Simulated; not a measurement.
The reference is CdTe in the zinc blende structure (space group F-43m, No. 216).

```
CdTe
1.0
    0.00000     3.30901     3.30901
    3.30901     0.00000     3.30901
    3.30901     3.30901     0.00000
Cd Te
1 1
Direct
  0.00000   0.00000   0.00000
  0.25000   0.25000   0.25000
```

Cartesian axes are those of the cell as printed.

The values are results of DFT with PBE, PAW potentials and a 420 eV plane-wave cutoff, without spin-orbit coupling, not measurements.

Modification: tensile biaxial strain of 1.25 % in the plane normal to [111], as in epitaxy on a mismatched substrate; the out-of-plane cell vector and the atoms relax.

### Question
Estimate the effect on the ratio −ε⊥/ε∥.

### Answer
The ratio −ε⊥/ε∥ is 0.74.

### Question
What happens to the in-plane stress?

### Answer
The mean in-plane stress (compression positive) amounts to -0.8 GPa.

### Question
What does the calculation give for the energy relative to the base after the change?

### Answer
The energy grows by 2.3 meV/atom.

Whether these cells are dynamically stable was not tested.
